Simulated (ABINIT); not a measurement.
ABINIT 10.0.3, DFT, PBE, plane waves, JTH v2.0 PBE PAW: SrSnO3 (from the phase in space group 221, mp-546973) (O3SrSn), 5 atoms. Basis and mesh were picked for this test and aren't claimed converged.

```
Property                                                           Result
----------------------------------------  -------------------------------
cell                                      4.11, 4.11, 4.11 Å; 90, 90, 90°
task                                                                  scf
ecut                                                              17.5 Ha
nband                                                                  24
k mesh (ngkpt)                                                      6×6×6
shiftk                                                              0×0×0
nstep                                                                 100
tolvrs                                                              1e-09
occopt                                                                  7
tsmear                                                           0.002 Ha
diemac                                                                 12
prtwf                                                                   0
prtden                                                                  0
paral_kgb                                                               1
ranks over k-points and spins (np_spkpt)                                2
ranks over bands (npband)                                               1
ranks over FFT planes (npfft)                                           1
bands a rank in one block (bandpp)                                     24
wfoptalg                                                              114
nline                                                         4 (default)
iscf                                                         17 (default)
npulayit                                                      7 (default)
diemix                                                      0.7 (default)
dielng                                                  1.07748 (default)
kptopt                                                        1 (default)
k-points after symmetry                                                20
bands                                                                  24
symmetry operations                                                    48
```

```xyz
5
Lattice="4.1149 0.0000 0.0000 0.0000 4.1149 0.0000 0.0000 0.0000 4.1149" Properties=species:S:1:pos:R:3 pbc="T T T"
O      2.0574     0.0000     0.0000
O      0.0000     2.0574     0.0000
O      0.0000     0.0000     2.0574
Sr     2.0574     2.0574     2.0574
Sn     0.0000     0.0000     0.0000
```

Differences are taken against the run with pawecutdg = 52.5 Ha; no run here is proven converged. Single runs; times are not shown.

Settings tried, all else as in the reference:
- pawecutdg = 17.5 Ha
- pawecutdg = 26.25 Ha
- pawecutdg = 35 Ha

Q: Which of these stay within 1.0 meV/atom in energy, 0.050 GPa in pressure of the reference run?

A: No setting is clearly within it. At the edge, too close to call: pawecutdg = 35 Ha. Outside: pawecutdg = 26.25 Ha; pawecutdg = 17.5 Ha.

| setting | SCF iterations | energy against the reference | difference in pressure |
|---|---|---|---|
| the reference | 11 | — | — |
| pawecutdg = 35 Ha | 10 | −0.38 meV/atom | 0.047 GPa |
| pawecutdg = 26.25 Ha | 10 | −0.15 meV/atom | 0.14 GPa |
| pawecutdg = 17.5 Ha | 10 | −0.064 meV/atom | 0.35 GPa |

Total energies are compared here; differences between like cells depend less on the fine grid. The tolerance is a choice made for this comparison.
